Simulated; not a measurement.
Data:

```xyz
5
Lattice="5.8366 0.0000 0.0000 2.9183 5.0546 0.0000 2.9183 -1.6849 2.2560" Properties=species:S:1:pos:R:3 pbc="T T T"
Sr     2.9183     1.6849     1.1280
Nb     0.0000     0.0000     0.0000
O      5.8366     1.6849     1.1280
O      1.4591    -0.8424     1.1280
O      4.3774    -0.8424     1.1280
```

No spin polarisation.

Level of theory: PBEsol, PAW, cutoff 420 eV, no spin-orbit coupling. k-mesh 12×12×12 (Γ-centred); smearing 0.05 eV (Fermi–Dirac).

Predict the band gap.

Zero.

Predict the space group.

R-3m (No. 166).

What pressure (mean of the normal stresses, compression positive) does the calculation give?

-4.6 GPa.

The cells carry an imposed strain or load. No phonon test of stability was made. No Hubbard U is applied, and correlation can decide whether such a compound is a metal. The final runs are not spin-polarised. The cell was made from SrNbO₃ in the cubic perovskite structure (space group Pm-3m, No. 221; a cell from a computed database, its experimental status unchecked) by this change: biaxial strain +2.72 %, plane normal [111], relaxed out of plane. Many cubic perovskites are stable only at high temperature; tilts and polar distortions were not tested.
